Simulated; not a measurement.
ZrAl₃ (I4/mmm, No. 139) was calculated with RPBE (plane waves, PAW).

Run with plane-wave cutoff 520 eV, scalar-relativistic PAW data made under PBE.

Computed at the level's own relaxed cell.

Give the computed equilibrium volume per atom, lattice constant a and lattice parameter c.


- equilibrium volume per atom: 17.80 Å³/atom
- lattice constant a: 4.042 Å
- lattice parameter c: 17.433 Å

Note: the bulk modulus comes from volumes at which shape and atoms were relaxed.

The computed numbers hold no vibrational or temperature effects.

The result took around 110 core-minutes (rough).
